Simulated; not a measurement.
## Effect of Sn on a Si site, symmetric start on SiC

The parent structure is a 24-atom supercell of SiC in the wurtzite structure (space group P6_3mc, No. 186; a = 3.076 Å, c = 5.048 Å) at its relaxed geometry.

Perturbation: a neutral Sn on a Si site, symmetric start, atoms relaxed at fixed cell.

Level of theory: plane-wave PAW DFT at the PBEsol level (unnamed code 420 eV), no spin-orbit coupling. k-mesh 4×4×5 (Γ-centred); smearing 0.01 eV (Fermi–Dirac).

The gap of the supercell grows by 0.11 eV to 2.23 eV and the total moment of the cell is 0.0 μB. The energy gained by relaxation comes out as 2.12 eV and the largest displacement of a host atom from its site in the perfect cell comes out as 0.20 Å. The mean distance from the defect site to its nearest host atoms rises by 0.18 Å, from 1.89 Å to 2.07 Å.

Final structure:

```xyz
24
Lattice="4.6139 -2.6638 -5.0477 3.0759 5.3276 0.0000 1.5380 -2.6638 5.0477" Properties=species:S:1:pos:R:3 pbc="T T T"
Sn     1.5347     0.9042    -0.0142
Si     6.1270    -1.7403    -0.0047
Si     4.6314     0.9121    -0.0056
Si     3.0900     3.5367     0.0136
Si     7.6684     0.8806     0.0180
Si     3.0870    -1.8182     0.0178
Si     4.5846    -0.8686    -2.4860
Si     4.6286    -0.8715     2.4722
Si     3.1012     1.7847     2.5643
Si     6.1573     1.7704    -2.5123
Si     6.1547     1.7450     2.4933
Si     1.5234    -0.9052     2.5110
C      6.1512    -1.7783    -1.9105
C      4.6051     0.9077    -1.8904
C      4.6216     0.8765     3.1719
C      7.6928     0.8885    -1.8621
C      3.0684    -1.7860    -1.8744
C      3.0893    -1.7833     2.9571
C      5.9933    -3.4504     0.7002
C      4.6054    -0.8507     0.5919
C      3.2160     1.8467     0.7109
C      7.6995    -0.9006     0.6343
C      6.1608     1.7350     0.6186
C      1.5407    -1.0350     0.6688
```

The cell is small, so the values are those of an ordered compound at a high defect concentration; dilute-limit values will differ. The defect started on the ideal Si site; the supercell with Sn has no symmetry (P1), so none held the atoms in place. Seeded moments were not kept for Sn on a Si site. The defect cell is spin-polarised and ends with 0.0 μB.
